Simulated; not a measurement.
A structure of (Hf,Y)(O,F)O alloy cell Hf3YFO7 (polar orthorhombic (Pca2_1) start) off equilibrium:

```
CELL_PARAMETERS angstrom
      0.03855     5.17565     5.21582
     -0.04716    -5.13688     5.17727
      5.29483    -5.11156    -0.02376
ATOMIC_POSITIONS crystal
  Hf 0.26842 0.96684 0.04196
  Hf 0.79651 0.45688 0.03962
  Hf 0.20918 0.52980 0.95886
  Y  0.72453 0.01959 0.97572
  Y  0.73741 0.99125 0.48446
  Hf 0.24701 0.50311 0.47061
  Hf 0.75424 0.48580 0.53096
  Hf 0.23235 0.99366 0.52171
  O  0.38804 0.97482 0.36919
  O  0.89148 0.49175 0.34061
  O  0.21047 0.66279 0.62789
  O  0.74017 0.17856 0.63817
  F  0.53316 0.35396 0.11686
  O  0.06288 0.82191 0.14187
  O  0.10521 0.29375 0.86571
  F  0.58301 0.77581 0.85785
  O  0.86016 0.62672 0.75817
  O  0.33871 0.14618 0.71637
  O  0.89545 0.11254 0.26153
  O  0.40612 0.57270 0.27336
  O  0.12779 0.86974 0.78260
  O  0.59277 0.40913 0.75665
  O  0.61259 0.85403 0.23634
  O  0.13433 0.36070 0.23293
```

Computed with PBE (plane waves to 420 eV, PAW). Scalar-relativistic, without spin–orbit coupling. Its k-point mesh 4×4×4, Fermi–Dirac width 0.01 eV.

What forces act on the atoms (eV/Å, in the order given), and what is the pressure?


```csv
atom,Fx,Fy,Fz
Hf1,-0.081,0.029,0.024
Hf2,0.254,-0.002,0.069
Hf3,0.015,-0.108,-0.089
Y4,0.023,-0.070,0.084
Y5,0.167,-0.058,-0.059
Hf6,0.081,0.038,-0.277
Hf7,-0.004,0.092,0.086
Hf8,-0.180,-0.163,-0.105
O9,-0.034,0.234,0.243
O10,-0.004,0.024,0.018
O11,0.062,-0.038,0.029
O12,0.015,0.160,-0.345
F13,0.074,0.129,0.081
O14,-0.107,-0.239,-0.159
O15,-0.081,0.034,0.026
F16,-0.066,-0.026,0.070
O17,-0.158,-0.202,0.123
O18,0.094,-0.016,0.109
O19,-0.012,0.013,-0.093
O20,-0.087,0.089,0.105
O21,-0.026,-0.078,-0.002
O22,0.090,0.089,-0.066
O23,-0.034,0.046,0.175
O24,-0.005,0.021,-0.046
```

Pressure: 1.84 GPa.
